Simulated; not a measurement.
This concerns the surface energy of the InSe(0001) slab, the mean of its two faces. Reaction: 2 InSe (R3m) → cell A.

Cell A: a slab of InSe (R3m) cut along (0001), 4 atoms, hexagonal cell of 4.04 Å (14.1 Å²), symmetry P-6m2 within 0.02 Å, 5.4 Å thick under 16 Å of vacuum, in-plane vectors held at the crystal's; planes from bottom to top: Se | In × 2 | Se; all atoms within 0.5 Å of the crystal's sites, in a cell too small to show a reconstruction; spin state with PBE: run without spin, k-point mesh 9×9×1.
```
InSe
1.0
    4.03712     0.00000     0.00000
   -2.01856     3.49625     0.00000
    0.00000     0.00000    21.26978
Se In
2 2
Direct
  0.83302   0.41651   0.37370
  0.83302   0.41651   0.62638
  0.16635   0.08317   0.43433
  0.16635   0.08317   0.56574
```

Reference: InSe (R3m), 4 atoms in the cell, the relaxed perfect crystal repeated, atoms not moved again, k-point mesh 9×9×4 on the run's own vectors.

Computed with an electronic-structure code (plane waves, PAW), its PAW set soft_1, cutoff 420 eV, 500 eV for r2SCAN. The structures are at rest with PBE+D3(BJ), within the held lattices; other levels are single points on them. HSE06 runs on coarser k-point meshes, mended by the PBE difference between the two meshes. Neutral cells; Fermi-Dirac smearing of at most 0.05 eV in the solids, energies taken to zero width. The lattices are those relaxed with PBE+D3(BJ), so at other levels the solids can be strained, which adds to the spread. A dispersion term (D3(BJ), or D4 for r2SCAN) was computed beside these levels and is taken off wherever the name lacks it. No zero-point or thermal terms. Spin-orbit coupling is left out. Values are for these cell sizes.

What is the computed value (PBE+D3(BJ))?

0.15 J/m², for 2 InSe (R3m) → cell A.

How does the value move with the functional?


```
Level   value (J/m²)  less PBE+D3(BJ)
------  ------------  ---------------
PBE            -0.03            -0.18
r2SCAN          0.02            -0.13
HSE06          -0.02            -0.17
```

The levels shown span 0.18 J/m², from PBE (-0.03) to PBE+D3(BJ) (0.15).

The program is a first-principles code.
